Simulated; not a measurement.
A periodic model of amorphous Si34 on silicon (001): the first 32 atoms (Si32) started as the crystal, and the film has two interfaces. The film was packed at random, melted and quenched on the CHGNet potential while the crystal's atoms were held, annealed with the faces free, and all was then relaxed with DFT. The hot cell started wider than the set density and was brought back towards it in steps. It is the lowest in DFT energy of 4 quenches. It is a model cell: composition and starting density were chosen by hand. No dispersion term was used. The lateral cell is the crystal's; c was relaxed. The relaxation (PBE, scalar-relativistic without spin-orbit coupling (plane waves to 420 eV, PAW)) ran on a 2×2×1 Γ-centred mesh; on a 3×3×1 Γ-centred mesh force components of up to 0.08 eV/Å and stress components of up to 1.5 GPa stay. No test for moments was completed at PBE. It is one small, fast-quenched sample.

```xyz
66
Lattice="7.7358 0.0000 0.0000 0.0000 7.7358 0.0000 0.0000 0.0000 23.4218" Properties=species:S:1:pos:R:3 pbc="T T T"
Si     7.4361     7.6786     0.2922
Si     7.7159     3.6939     0.2339
Si     3.5335     0.0133     0.0347
Si     3.7110     3.8860     0.0944
Si     7.5906     1.8377     1.6440
Si     7.6253     5.6847     1.5539
Si     3.6422     1.9248     1.4371
Si     3.7250     5.8191     1.4666
Si     1.8230     1.8617     2.9199
Si     1.8381     5.7502     2.9064
Si     5.5854     1.8941     2.8451
Si     5.6621     5.7478     2.8771
Si     1.8806     7.6864     4.2775
Si     1.8511     3.7900     4.2572
Si     5.7064     7.7107     4.2222
Si     5.6318     3.7922     4.2333
Si     7.6582     7.7270     5.5898
Si     7.6190     3.7662     5.5437
Si     3.8187     7.6830     5.6306
Si     3.7646     3.7600     5.6635
Si     7.6829     1.9004     7.0275
Si     7.6885     5.7221     6.8236
Si     3.8293     1.8316     7.0796
Si     3.8429     5.7359     6.9332
Si     1.8810     1.8565     8.4427
Si     1.8664     5.7068     8.1863
Si     5.7890     1.8549     8.4637
Si     5.8256     5.7098     8.2142
Si     1.8173     7.5432     9.6638
Si     1.9718     3.8885     9.6878
Si     5.8828     7.5431     9.6950
Si     5.8196     3.8864     9.7118
Si     5.8615     6.9019    15.3742
Si     4.4589     6.6907    17.4724
Si     2.1656     6.0685    17.2758
Si     7.6984     6.5776    13.6521
Si     3.8349     0.5317    12.7051
Si     4.5049     2.7616    19.2349
Si     0.6992     7.6774    18.3819
Si     6.0556     5.7307    21.2614
Si     1.2331     3.9531    18.0493
Si     0.0506     4.4063    10.9216
Si     5.2045     5.1437    19.1203
Si     1.4649     0.0182    22.1985
Si     2.2335     2.9873    19.9798
Si     5.5487     0.0398    22.2532
Si     7.5208     5.5541    18.8971
Si     0.7203     1.2515    20.3434
Si     3.9082     4.6107    10.9103
Si     5.7751     3.7064    22.3736
Si     6.1713     3.1443    13.9289
Si     3.8743     6.3776    14.1347
Si     0.7504     5.8290    21.0887
Si     3.8466     7.0533    10.7089
Si     4.2625     1.3822    17.2537
Si     2.4870     2.5333    13.5981
Si     0.4596     1.9005    16.9566
Si     0.0085     6.8034    11.0798
Si     0.4727     4.0464    13.2380
Si     6.1156     1.6866    15.8216
Si     6.0971     0.8784    13.3433
Si     4.1432     4.1690    13.2464
Si     1.7885     3.9761    22.1003
Si     1.8478     6.9492    15.1149
Si     6.0948     1.8975    20.8445
Si     2.3725     1.4478    15.7086
```

Bonds are counted up to Si-Si 2.72 Å. Bonds from atoms of the crystal to atoms of the film: 16 Si-Si.

At PBE the highest filled and lowest empty level of the cell lie 0.13 eV apart on a 3×3×1 Γ-centred mesh and 0.35 eV at the zone centre alone. Single points at the zone centre follow on the same geometry (r2SCAN at 500 eV). Shares are charges in the atoms' smoothed Voronoi cells, summed over 1 Å slices within the crystal's planes.

Q: What gap do r2SCAN give at the zone centre, and where do the two edge levels lie?

A: 
| functional | gap at the zone centre (eV) | share of the highest filled level in the crystal's slices | share of the lowest empty level there |
|---|---|---|---|
| PBE | 0.35 | 0.22 | 0.19 |
| r2SCAN | 0.45 | 0.22 | 0.18 |
At r2SCAN the highest filled level lies in the film or at its faces and the lowest empty one in the film or at its faces.
